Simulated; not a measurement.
**A series of runs on the (100) slab of AgI (cut from a parent of space group no. 186; 8 atoms in the cell)**

```xyz
8
Lattice="4.5659 0.0000 0.0000 0.0000 7.4024 0.0000 0.0000 0.0000 19.3792" Properties=species:S:1:pos:R:3 pbc="T T T"
Ag     2.2829     0.0073     7.0000
Ag     0.0000     3.7085     8.3448
Ag     0.0000     0.0073    11.0344
Ag     2.2829     3.7085    12.3792
I      2.2829     2.8049     7.0000
I      0.0000     6.5062     8.3448
I      0.0000     2.8049    11.0344
I      2.2829     6.5062    12.3792
```

Base run A: the program with PBE, self-consistent single point.

Its settings: basis.ecutwfc = 420 eV; kpoints.mp_grid.grid = 3 2 1; hamiltonian.xc = pbe; hamiltonian.pseudopotentials = {kind: paw} (the program's default PAW files); scf.occupations.method = cold; scf.occupations.width = 0.272 eV; efield.axis = 3; efield.dipole_correction = true.

The starting cell comes from a database of computed structures (which also holds hypothetical and non-ambient phases and stackings), without a prior relaxation at this level. The slab is cut from that crystal, and its faces are unrelaxed. Its lattice was rescaled in the plane by a random factor within 2.5 % of one. Spin-orbit coupling is off. Spin polarisation is off, though cut faces can carry moments; a gap of a slab can lie between surface states.

ΔF is the free energy per atom less that of run A. 

Before symmetry, runs B and C sample the zone with one k-point, D and E with two, and F and G with four, too few for so small a cell; A, H and I have six, which is still coarse. The k-points listed are those left by symmetry. The shifted meshes miss Γ, where run A has both band edges.

Run A gave: largest force (eV/Å) 0.401; gap on the mesh (eV) 1.486; k-points 4.

Runs:
- B: kpoints.mp_grid.grid: 3 2 1 → 1 1 1; width narrowed by the program to 0.1640 eV
- C: kpoints.mp_grid.grid: 3 2 1 → 1 1 1; kpoints.mp_grid.shift: default → 0.5 0.5 0
- D: kpoints.mp_grid.grid: 3 2 1 → 2 1 1; width narrowed by the program to 0.1810 eV
- E: kpoints.mp_grid.grid: 3 2 1 → 2 1 1; kpoints.mp_grid.shift: default → 0.5 0.5 0
- F: kpoints.mp_grid.grid: 3 2 1 → 2 2 1; width narrowed by the program to 0.1840 eV
- G: kpoints.mp_grid.grid: 3 2 1 → 2 2 1; kpoints.mp_grid.shift: default → 0.5 0.5 0
- H: kpoints.mp_grid.shift: default → 0.5 0.5 0
- I: kpoints.mp_grid.shift: default → 0.5 0 0

What does run F change against A?

The free energy rises by 45.9 meV/atom, the largest force goes from 0.401 to 0.430 eV/Å and the gap on the mesh goes from 1.486 to 1.471 eV.

What does run G change against A?

The free energy drops by 58.6 meV/atom, the largest force goes from 0.401 to 0.445 eV/Å and the gap on the mesh goes from 1.486 to 3.071 eV.

```tsv
run	ΔF (meV/atom)	largest force (eV/Å)	gap on the mesh (eV)	k-points
A	0.00	0.401	1.486	4
B	651.4	1.810	1.377	1
C	-420.8	1.301	3.813	1
D	9.9	0.442	1.479	2
E	-19.9	0.564	3.653	1
F	45.9	0.430	1.471	4
G	-58.6	0.445	3.071	1
H	-18.7	0.412	2.719	2
I	-18.9	0.416	2.271	4
```

Keys are those of the program.
